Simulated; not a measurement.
Effect of pressure 30 GPa on SnTe

The reference is SnTe in the rock salt structure (space group Fm-3m, No. 225; a = 6.371 Å).

Now apply this change: a hydrostatic pressure of 30 GPa.

All numbers come from an electronic-structure code, r2SCAN, PAW, cutoff 500 eV, no SOC, earlier PAW set. Settings: 13×13×13 k-points, 0.05 eV Fermi–Dirac smearing.

| quantity | base | changed | shift |
|---|---|---|---|
| volume per atom | 32.33 Å³ | 23.17 Å³ | -9.155 Å³ |
| lattice parameter a | 6.371 Å | 5.702 Å | -0.669 Å |
| shortest interatomic distance | 3.186 Å | 2.851 Å | -0.335 Å |
| enthalpy H = E + PV relative to the base's energy | – | +4.98 eV/atom | – |
| band gap | 0.13 eV | zero | – |

Spin-orbit coupling, missing from the scalar runs, can matter with Te. Load acts through the strain it causes; cell and atoms are relaxed under it. No phonon test of stability was made. The compressed cell is still rock salt and so hypothetical: real SnTe leaves this structure well below 30 GPa. No other phases were tried under pressure. The final runs are not spin-polarised. SnTe is truly a narrow-gap semiconductor at ambient pressure, but the exact size of so small a gap depends on the functional and on spin-orbit coupling.
